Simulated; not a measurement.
Results of PBE-D3(BJ) (plane waves, PAW) for TeO₂ (P2₁2₁2₁, No. 19).

Numerical settings: plane-wave cutoff 500 eV, scalar-relativistic PAW data made under PBE.

Computed at the level's own relaxed cell.

Q: Estimate the equilibrium volume per atom that the calculation returns.

A: 
equilibrium volume per atom: 15.35 Å³/atom

Spin–orbit coupling is not included.

The computed numbers hold no vibrational or temperature effects.

The result took roughly 30 core-minutes.

The program is an electronic-structure code.
